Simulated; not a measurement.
# Point defects in KI

Start from a 16-atom supercell of KI in the rock salt structure (space group Fm-3m, No. 225; a = 7.007 Å) at its relaxed geometry.

One neutral defect a cell, atoms relaxed at fixed cell.

All numbers come from PBEsol (plane waves to 420 eV, PAW, scalar-relativistic without spin-orbit coupling).

| variant | largest displacement of a host atom from its site in the perfect cell | pressure |
|---|---|---|
| perfect supercell | – | 0.0 GPa |
| I interstitial (started 2.74 Å from the nearest host atom) | 0.75 Å | … |
| Na on a K site, symmetric start | 0.11 Å | -0.3 GPa |
| Sb on a I site, symmetric start | 0.05 Å | 0.1 GPa |
| H interstitial (started 2.48 Å from the nearest host atom), symmetric start | 0.10 Å | 0.2 GPa |
| I on a K site (antisite) | … | 0.3 GPa |

Problem. Complete the table.

Solution. 
- I interstitial (started 2.74 Å from the nearest host atom), pressure: 1.6 GPa
- I on a K site (antisite), largest displacement of a host atom from its site in the perfect cell: 0.30 Å

Other spin states of the open-shell defects were not ruled out. In so small a cell the defect repeats every 9.9 Å: this is an ordered compound, not a dilute defect. The mesh was chosen for an insulator and is coarse for the gapless case. Defects with a symmetric start kept the site's symmetry and may sit on a saddle; the others started slightly shaken. Na on a K site is a closed-shell substitution and carries no moment.

The program is a first-principles code.
